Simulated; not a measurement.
# ZrSiO4: response to strain

The reference is ZrSiO₄ (space group I4_1/amd, No. 141; a = 6.616 Å, c = 5.977 Å). Axes: x, y, z lie along a, b, c of the conventional cell.

Strains are applied to the cell and any free atomic positions relax; under biaxial strain the out-of-plane vector relaxes too.

All numbers come from PBEsol, PAW, 420 eV (without spin-orbit coupling).

Notes on the quantities. energy relative to the base: free energy F; band gap: an upper bound: an edge found on the path is not a true extremum; the base alone; pressure: mean of the normal stresses, compression positive.

```tsv
case	energy relative to the base	band gap	pressure	shortest interatomic distance
base	0 meV/atom	4.71 eV	0.00 GPa	1.630 Å
biaxial strain +2.50 %, plane normal [001], relaxed out of plane	+15 meV/atom	4.47 eV	___	1.638 Å
uniaxial strain ε_yy = −0.79 %	+0.9 meV/atom	4.76 eV	___	1.628 Å
uniaxial strain ε_yy = −0.50 %	___	4.74 eV	1.06 GPa	1.629 Å
```

What belongs in the blanks?


- biaxial strain +2.50 %, plane normal [001], relaxed out of plane, pressure: -5.41 GPa
- uniaxial strain ε_yy = −0.79 %, pressure: 1.69 GPa
- uniaxial strain ε_yy = −0.50 %, energy relative to the base: +0.3 meV/atom

Stability against distortions was not tested.
